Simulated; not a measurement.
By hand: formation energy of the neutral V_In in Ti2InB2 (P-6m2)

We look at the formation energy of the neutral V_In in Ti2InB2 (P-6m2). Reaction: 9 Ti2InB2 (P-6m2) → cell A + In (I4/mmm).

A: a supercell of 45 sites of Ti2InB2 (P-6m2) with one empty In site amid 6 Ti and 6 In; the host is a structure built by hand that this text hasn't matched to a measured one; spin state with PBE: run without spin.

The program with PAW potentials; structures come from PBE relaxations, nuclei static, no net charge. The program runs with its default PAW set. Other levels take these structures. The lattices are those relaxed with PBE, so at other levels the solids can be strained, which adds to the spread. Larger cells are relaxed from a start prepared with the learned potential CHGNet, on a coarser mesh till forces fall under 0.03 eV/Å, which some starts already meet. A dispersion term (D3(BJ), or D4 for r2SCAN) was computed beside these levels and is taken off wherever the name lacks it. The runs are scalar-relativistic, without spin-orbit coupling. Mesh and cell size may move defect energies by 0.1 eV or more. The value holds for the reservoirs listed; other chemical potentials shift it. Cell A has symmetry P-6m2 and got no random move, so less symmetric positions, which may lie lower, weren't tried.

Total energies of the cells in eV, at zero smearing width. They compare only within one column; the weights balance every element.

```
cell             atoms  weight           PBE    PBE+D3(BJ)
---------------  -----  ------  ------------  ------------
A: Ti2InB2:V_In     44      +1  -92614.35327  -92633.06634
In (I4/mmm)          1      +1   -5597.84540   -5598.16640
Ti2InB2 (P-6m2)     45      −1  -98214.24326  -98234.00214
```

PBE: (-92614.35327) + (-5597.84540) − (-98214.24326) = 2.045 eV.

PBE+D3(BJ): (-92633.06634) + (-5598.16640) − (-98234.00214) = 2.769 eV.

What follows from the PBE value: With the reservoirs of the reaction as written, and without entropy terms or charged states, the share of sites that hold the defect in equilibrium is exp(−2.04 eV/k_BT) = 5.2×10^-11 at 1000 K.
